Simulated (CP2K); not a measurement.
# Several settings converged on the (111) slab of Ge (cut from a parent of space group no. 227; 4 atoms in the cell)

```yaml
crystal:
  lattice:
    - [4.02081, 0.00000, 0.00000]
    - [2.01041, 3.48213, 0.00000]
    - [0.00000, 0.00000, 19.74521]
  atoms:
    - { symbol: Ge, position: [0.25000, 0.25000, 0.35452] }
    - { symbol: Ge, position: [0.25000, 0.25000, 0.47922] }
    - { symbol: Ge, position: [0.58333, 0.58333, 0.52079] }
    - { symbol: Ge, position: [0.58333, 0.58333, 0.64548] }
```

Base method: PBE, GPW, DZVP-MOLOPT-SR-GTH basis, GTH-PBE potentials (GTH_POTENTIALS) in CP2K.

Base settings: CUTOFF = 400 Ry; REL_CUTOFF = 40 Ry; SMEAR/METHOD = FERMI_DIRAC; ELECTRONIC_TEMPERATURE = 116.05 K; KPOINTS/SCHEME = MONKHORST-PACK 3 3 1; XC_FUNCTIONAL = PBE; Ge/BASIS_SET = DZVP-MOLOPT-SR-GTH; Ge/POTENTIAL = GTH-PBE-q4; METHOD = GPW; EPS_DEFAULT = 1e-10.

Core times come from one kind of shared machine, to one figure; runs under 30 s give none.

**The vacuum**

The mesh stays at the base's, so the ladder's end is converged at best in this setting alone.

Only quantities that move along the ladder and can be compared are tabulated; forces are left out, as grid noise moves with the cell.

```csv
vacuum between outermost atoms (Å),free energy less the last step's (meV/atom),core time / last (rough)
3.0,-188.80,–
4.0,-54.59,–
5.0,-15.72,–
6.0,-3.16,–
7.0,-0.42,–
8.0,-0.04,–
10.0,0.00,–
12.0,0.00,0.6
14.0,0.00,0.6
17.0,0.00,0.7
20.0,0.00,0.8
25.0,0.00,1
30.0,0.00,1
```

Smallest vacuum between outermost atoms (Å) that holds the free energy within 0.5 meV/atom of the last step, with all finer ones: 7.0; the step before is off by 3.2 meV/atom.

**The k-point mesh**

Moved along: GAMMA_CENTERED.

Only quantities that move along the ladder and can be compared are tabulated.

| KPOINTS/SCHEME | free energy less the last step's (meV/atom) | largest difference of a force vector from the last step's (eV/Å) |
|---|---|---|
| MONKHORST-PACK 2 2 1 | 114.44 | 0.293 |
| MONKHORST-PACK 3 3 1 | 167.98 | 0.331 |
| MONKHORST-PACK 4 4 1 | 36.62 | 0.094 |
| MONKHORST-PACK 5 5 1 | 11.94 | 0.018 |
| MONKHORST-PACK 6 6 1 | 9.21 | 0.006 |
| MONKHORST-PACK 7 7 1 | 1.23 | 0.004 |
| MONKHORST-PACK 8 8 1 | 2.87 | 0.013 |
| MONKHORST-PACK 9 9 1 | -0.51 | 0.005 |
| MONKHORST-PACK 11 11 1 | 0.43 | 0.008 |
| MONKHORST-PACK 13 13 1 | 1.14 | 0.010 |
| MONKHORST-PACK 15 15 1 | -1.09 | 0.007 |
| MONKHORST-PACK 18 18 1 | -0.36 | 0.008 |
| MONKHORST-PACK 21 21 1 | -0.01 | 0.002 |
| MONKHORST-PACK 24 24 1 | 0.00 | 0.000 |

Coarsest KPOINTS/SCHEME that holds the free energy within 2 meV/atom of the last step, with all finer ones: MONKHORST-PACK 9 9 1; the step before is off by 2.9 meV/atom.

Coarsest KPOINTS/SCHEME that holds the forces within 0.005 eV/Å of the last step, with all finer ones: MONKHORST-PACK 21 21 1; the step before is off by 0.008 eV/Å.

On the base run: the starting cell has typed, rounded lattice constants, without a prior relaxation at this level. The slab is cut from that crystal, and its faces are unrelaxed. The cut is not the usual (111) cleavage, which leaves one dangling bond per surface atom: here each outermost atom keeps only one neighbour and has three dangling bonds. Its lattice was rescaled by up to half a per cent. Spin polarisation is off, though cut faces can carry moments; the slab shows no gap. Values carry the incompleteness of an atom-centred basis. Without a gap this mesh is coarse (it stands for a supercell whose shortest in-plane vector is 12 Å).
